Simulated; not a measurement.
## CdTe: pressure series

Consider CdTe in the wurtzite structure (space group P6_3mc, No. 186; a = 4.583 Å, c = 7.516 Å; a cell from a computed database, its experimental status unchecked).

Cell and atoms are relaxed at each pressure.

Levels (PAW): PBEsol (420 eV, no SOC); HSE06 (420 eV, no SOC).

```
pressure (GPa)  band gap, PBEsol (eV)  band gap, HSE06 (eV)
--------------  ---------------------  --------------------
-1                               0.61                  1.57
0                                0.69                  1.66
0.3                              0.71                  1.69
0.7                                 ?                     ?
1.5                              0.79                  1.78
3                                0.88                  1.88
5                                0.97                  1.99
7.5                              1.08                  2.10
10                               1.16                  2.20
```

Q: Fit E_g = E₀ + αP + βP² to the rows shown and predict the withheld row.

A: Least squares on the printed values gives 

- PBEsol: E₀ = 0.69 eV, α = 69.1 meV/GPa, β = -2.2 meV/GPa² (largest residual 0.01 eV); this predicts 0.73 eV, and the run gives 0.74 eV, in agreement
- HSE06: E₀ = 1.66 eV, α = 79.7 meV/GPa, β = -2.6 meV/GPa² (largest residual 0.01 eV); this predicts 1.71 eV, and the run gives 1.72 eV, in agreement.

Single points use the geometry relaxed with PBEsol. Spin-orbit coupling, missing from the scalar runs, can matter with Te. Load acts through the strain it causes; cell and atoms are relaxed under it. No phonon test of stability was made. Competing high-pressure phases were not computed. The base started in Cmc2_1 and relaxed to P6_3mc at this level. This is not the structure that CdTe has at room temperature and ambient pressure.
